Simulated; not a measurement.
**What isotropic strain −1.99 % does to InMo3Se3**

Start from InMo3Se3 (space group P6_3/m, No. 176; a = 8.768 Å, c = 4.477 Å; a cell from a computed database, its experimental status unchecked).

Now apply this change: every lattice vector is shortened by 1.99 %; the atoms relax in the strained cell.

Method: PBEsol (PAW; 420 eV plane waves; spin-orbit coupling left out). Settings: 5×5×9 k-points, 0.05 eV Fermi–Dirac smearing.

```csv
quantity,base,changed,shift
volume per atom,21.29 Å³,20.05 Å³,-1.246 Å³
space group,P6_3/m (No. 176),P6_3/m (No. 176),–
shortest interatomic distance,4.900 bohr,4.906 bohr,+0.006 bohr
energy relative to the base (free energy F),0 meV/atom,+14 meV/atom,+14 meV/atom
"pressure (mean of the normal stresses, compression positive)",0.0 GPa,3.9 GPa,+3.9 GPa
band gap,zero,zero,–
```

Final structure:

```yaml
crystal:
  lattice:
    - [8.59396, 0.00000, 0.00000]
    - [-4.29698, 7.44259, 0.00000]
    - [0.00000, 0.00000, 4.38766]
  atoms:
    - { symbol: In, position: [0.33333, 0.66667, 0.25000] }
    - { symbol: In, position: [0.66667, 0.33333, 0.75000] }
    - { symbol: Mo, position: [0.15713, 0.96414, 0.25000] }
    - { symbol: Mo, position: [0.84287, 0.03586, 0.75000] }
    - { symbol: Mo, position: [0.19299, 0.15713, 0.75000] }
    - { symbol: Mo, position: [0.80701, 0.84287, 0.25000] }
    - { symbol: Mo, position: [0.03586, 0.19299, 0.25000] }
    - { symbol: Mo, position: [0.96414, 0.80701, 0.75000] }
    - { symbol: Se, position: [0.92682, 0.61906, 0.25000] }
    - { symbol: Se, position: [0.07318, 0.38094, 0.75000] }
    - { symbol: Se, position: [0.30777, 0.92682, 0.75000] }
    - { symbol: Se, position: [0.69223, 0.07318, 0.25000] }
    - { symbol: Se, position: [0.38094, 0.30777, 0.25000] }
    - { symbol: Se, position: [0.61906, 0.69223, 0.75000] }
```

Cost of the whole job for the changed cell (relaxation, final SCF and bands): about 5 core-minutes (a rough figure).

Stability against distortions was not tested. All final runs are without spin polarisation. Both cells are metallic: their filled and empty bands overlap by about 0.2 eV.
